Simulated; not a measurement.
Start from LiBr in the rock salt structure (space group Fm-3m, No. 225; a = 5.511 Å). Axes: x, y, z lie along the cube axes.

Method: PBE, PAW, cutoff 420 eV, scalar-relativistic without spin-orbit coupling.

Strains are applied to the cell and any free atomic positions relax; under biaxial strain the out-of-plane vector relaxes too.

One change was made to it. Results:

The band gap decreases by 0.565 eV (4.91 eV → 4.34 eV); the pressure (mean of the normal stresses, compression positive) goes from zero to -1.53 GPa; the energy grows by 16 meV/atom.

**Question.** What was done to the base?
(A) strain tensor (xx, yy, zz, yz, xz, xy) = (+1.39, −1.57, −0.57, +0.71, +0.76, −0.10) %
(B) uniaxial strain ε_xx = −2.85 %
(C) biaxial strain +4.31 %, plane normal [001], relaxed out of plane
(D) biaxial strain +4.95 %, plane normal [111], relaxed out of plane
(E) strain tensor (xx, yy, zz, yz, xz, xy) = (−1.73, −2.27, +0.85, +0.24, +0.54, −0.39) %

**Answer.** D, biaxial strain +4.95 %, plane normal [111], relaxed out of plane. For comparison, the band gap in the other runs: strain tensor (xx, yy, zz, yz, xz, xy) = (+1.39, −1.57, −0.57, +0.71, +0.76, −0.10) % gives 4.87 eV; uniaxial strain ε_xx = −2.85 % gives 5.01 eV; strain tensor (xx, yy, zz, yz, xz, xy) = (−1.73, −2.27, +0.85, +0.24, +0.54, −0.39) % gives 4.99 eV; biaxial strain +4.31 %, plane normal [001], relaxed out of plane gives 4.64 eV.

Gaps are read on the SCF mesh and a high-symmetry path. Stability against distortions was not tested.
